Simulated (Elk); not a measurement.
Elk on a sheet of TiTe2 (3 atoms in the cell)

The first run did not converge. Several remedies were tried. Method: DFT, PBE, all-electron FP-LAPW, Elk's shipped species files, APW+lo basis with extra local orbitals.

The input file:

```
tasks
  0

xctype
  20

rgkmax
  8.0

gmaxvr
  14.0

nxlo
  2

lorbcnd
  .true.

rmtscf
  0.97

lmaxi
  2

stype
  0

swidth
  0.00367493

maxscl
  100

scale
  7.326500078

avec
    1.0000000000    0.0000000718    0.0000000000
   -0.5000000622    0.8660253679    0.0000000000
    0.0000000000    0.0000000000    4.4288251881

atoms
  2
  'Ti.in'
  1
  0.0000000000  0.0000000000  0.5000000000    0.0 0.0 0.0
  'Te.in'
  2
  0.3333333333  0.6666666667  0.5923270000    0.0 0.0 0.0
  0.6666666667  0.3333333333  0.4076730000    0.0 0.0 0.0

ngridk
  5 5 1
```

Output (repeated stretches shortened):

```
│ Self-consistent loop started │
│ Loop number : 1 │
 total energy                :     -14461.7070602
│ Loop number : 2 │
 total energy                :     -14461.1945566
RMS change in Kohn-Sham potential (target) :   0.3734445204     (  0.1000000000E-05)
Absolute change in total energy (target)   :   0.5125036165     (  0.1000000000E-03)
│ Loop number : 3 │
 total energy                :     -14461.3046756
RMS change in Kohn-Sham potential (target) :   0.3747471785     (  0.1000000000E-05)
Absolute change in total energy (target)   :   0.1800694489E-01 (  0.1000000000E-03)
│ Loop number : 4 │
 total energy                :     -14461.3406448
RMS change in Kohn-Sham potential (target) :   0.3754157170     (  0.1000000000E-05)
   [... lines left out ...]
│ Loop number : 97 │
 total energy                :     -14447.9892955
RMS change in Kohn-Sham potential (target) :   0.9481075573E-02 (  0.1000000000E-05)
Absolute change in total energy (target)   :   0.1786147824E-01 (  0.1000000000E-03)
│ Loop number : 98 │
 total energy                :     -14447.9840716
RMS change in Kohn-Sham potential (target) :   0.9140908705E-02 (  0.1000000000E-05)
Absolute change in total energy (target)   :   0.7586136708E-03 (  0.1000000000E-03)
│ Loop number : 99 │
 total energy                :     -14447.9867872
RMS change in Kohn-Sham potential (target) :   0.8972313021E-02 (  0.1000000000E-05)
Absolute change in total energy (target)   :   0.2525999307E-02 (  0.1000000000E-03)
│ Loop number : 100 │
Reached self-consistent loops maximum

Energies :
 Fermi                       :    -0.325316394724E-01
 total energy                :     -14447.8519786

Density of states at Fermi energy :    67.37536144
 (states/Hartree/unit cell)

Estimated indirect band gap :   0.1914930904E-01
 from k-point      2 to k-point      3
Estimated direct band gap   :   0.2757379969E-01
 at k-point      2

Charges :
 core                        :    82.00000000
 valence                     :    44.00000000
 interstitial                :    6.277233416
 muffin-tins (core leakage)
  species :    1 (Ti)
   atom    1                 :    20.13943459     (  0.1288542606E-08)
  species :    2 (Te)
   atom    1                 :    49.79166600     (  0.6243477806E-03)
   atom    2                 :    49.79166600     (  0.6243477806E-03)
 total in muffin-tins        :    119.7227666
 total calculated charge     :    125.9983934
 total charge                :    126.0000000
 error                       :   0.1606582305E-02

│ Self-consistent loop stopped │
```

Q: Which changes of the SCF settings fix it?

A: This is not unique; one that fits is Convergence came with: stype: 0 → default; swidth: 0.00367493 Ha → 0.00734986 Ha.

```tsv
change	ending	iterations	energy (eV/atom)	net moment (μB/atom)
autolinengy: default → true; dlefe: default → 0.1 Ha	not converged	100	–	–
mixtype: default → 1; beta0: default → 0.1	not converged	100	–	–
mixtype: default → 0; beta0: default → 0.1	not converged	100	–	–
broydpm: default → 0.1 0.15	not converged	100	–	–
stype: 0 → default; swidth: 0.00367493 Ha → 0.00734986 Ha	converged	81	-131049.6164	–
```

The starting cell was generated: these elements placed on a structure prototype, without a prior relaxation; it need not be a known phase or ordering of this composition. Its lattice was rescaled in the plane by a random factor within 2.5 % of one. Spin-orbit coupling is off.
